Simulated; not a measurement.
# YOF (P4/nmm, No. 129, 6 atoms in the cell; start mp-10219): smallest direct gap on the k points sampled by level of theory

No measured value is used here.

```
level (code)                                 value (eV)  cell (Å³/atom)
-------------------------------------------  ----------  --------------
LDA                                       5.31           12.69
PBEsol+SOC                                5.27           13.12
dielectric-dependent PBEsol hybrid        7.95           13.12
HSE06+SOC                                 6.98           13.12
PBE0                                      7.73           13.12
```

At these levels the smallest gap is indirect and lower: LDA 5.03, PBEsol+SOC 5.03, dielectric-dependent PBEsol hybrid 7.68, HSE06+SOC 6.75, PBE0 7.47 eV. Computed values are for a static lattice. Levels without +SOC have no spin–orbit coupling; where heavier elements are present it shifts gaps, mostly down, and can invert bands.  Values are at the PBEsol cell; LDA at the level's own relaxed cell. Cutoffs and k meshes differ between the levels. The program's density-functional and Hartree–Fock values are scalar-relativistic unless marked +SOC, with PAW data made under PBE.

A start named mp-… is a Materials Project structure, which need not be a measured phase.

The program is a code for electronic structure.
